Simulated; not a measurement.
Subject: the reaction energy. Reaction: Sb2S3 (Pnma) + 3 O2 (gas) → 2 Sb (R-3m) + 3 SO2 (gas). A negative value means that the right-hand side lies lower.

Sb (R-3m), 2 atoms in the cell, k-point mesh 10×10×10 on the run's own vectors. Conventional cell: a = 4.3244 Å, b = 4.3244 Å, c = 11.0501 Å, α = 90.00°, β = 90.00°, γ = 120.00°.

Sb2S3 (Pnma), 20 atoms in the cell, k-point mesh 9×3×3 on the run's own vectors.
```xyz
20
Lattice="0.0000 3.8457 0.0000 0.0000 0.0000 10.9329 11.1564 0.0000 0.0000" Properties=species:S:1:pos:R:3 pbc="T T T"
Sb     5.3482     0.9614     3.5693
Sb     0.2300     2.8843     9.0357
Sb    10.9264     0.9614     1.8972
Sb     5.8082     2.8843     7.3636
Sb     3.8526     2.8843     0.3791
Sb     1.7256     0.9614     5.8455
Sb     9.4308     2.8843     5.0874
Sb     7.3038     0.9614    10.5539
S      3.2220     0.9614     2.1216
S      2.3562     2.8843     7.5881
S      8.8003     0.9614     3.3448
S      7.9344     2.8843     8.8113
S      6.1442     2.8843     1.3864
S     10.5904     0.9614     6.8528
S      0.5660     2.8843     4.0801
S      5.0122     0.9614     9.5466
S      4.1881     2.8843     4.8255
S      1.3901     0.9614    10.2920
S      9.7663     2.8843     0.6410
S      6.9683     0.9614     6.1074
```

An isolated SO2 molecule (singlet) in a box of 11 × 14 × 13 Å.

An isolated O2 molecule (triplet) in a box of 11 × 11 × 13 Å.

All numbers come from an electronic-structure code, plane waves with PAW, its PAW set soft_1, cutoff 420 eV, 500 eV for r2SCAN. The structures are at rest with PBE+D3(BJ); other levels are single points on them. HSE06 runs on coarser k-point meshes, mended by the PBE difference between the two meshes. Some cells are metallic or hold partly filled levels, where a hybrid on a coarse mesh is less sure. Neutral cells; Fermi-Dirac smearing of at most 0.05 eV in the solids, energies taken to zero width. The lattices are those relaxed with PBE+D3(BJ), so at other levels the solids can be strained, which adds to the spread. Larger cells are relaxed from a start prepared with the learned potential CHGNet, on a coarser mesh till forces fall under 0.03 eV/Å, which some starts already meet. A dispersion term (D3(BJ), or D4 for r2SCAN) was computed beside these levels and is taken off wherever the name lacks it. Space groups of crystals are read within 0.01 Å. Nuclei at rest; no vibrational terms. The structures are the rest points that the relaxations reached, not proven lowest. Spin-orbit coupling is left out.

### Question
Estimate the value that r2SCAN+D4 returns for this input.

### Answer
-6.65 eV, for Sb2S3 (Pnma) + 3 O2 (gas) → 2 Sb (R-3m) + 3 SO2 (gas).

### Question
List the value at the remaining levels and say how far they part.

### Answer
```
Method      value (eV)  less r2SCAN+D4
----------  ----------  --------------
PBE              -7.51           -0.86
PBE+D3(BJ)       -6.65            0.00
HSE06            -7.08           -0.43
```

The levels shown span 0.86 eV, from PBE (-7.51) to PBE+D3(BJ) (-6.65).
